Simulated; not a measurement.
ZrN under a change: N interstitial (started 1.99 Å from the nearest host atom), symmetric start

Take an 8-atom supercell of ZrN in the rock salt structure (space group Fm-3m, No. 225; a = 4.586 Å) at its relaxed geometry as the base.

It is then changed as follows: one N atom is added in an open site, starting 1.99 Å from the nearest host atom, atoms relaxed at fixed cell.

Calculations: r2SCAN, PAW, 500 eV (spin-orbit coupling left out). Γ-centred 7×7×7 mesh, Fermi–Dirac width 0.05 eV.

| quantity | base | changed | shift |
|---|---|---|---|
| largest displacement of a host atom from its site in the perfect cell | – | 0.25 Å | – |
| final site of the added atom | – | 4 Zr at 2.00 Å (tetrahedral) | – |

Cost of the whole job for the changed cell (relaxation, final SCF and bands): about 70 core-seconds (a rough figure).

In so small a cell the defect repeats every few ångströms: this is an ordered compound, not a dilute defect. The defect started on the symmetric site and kept its symmetry, so it may sit on a saddle. All final runs are without spin polarisation. An odd electron count without spin: Zr4N5 and ZrN. The defect cell is not spin-polarised.
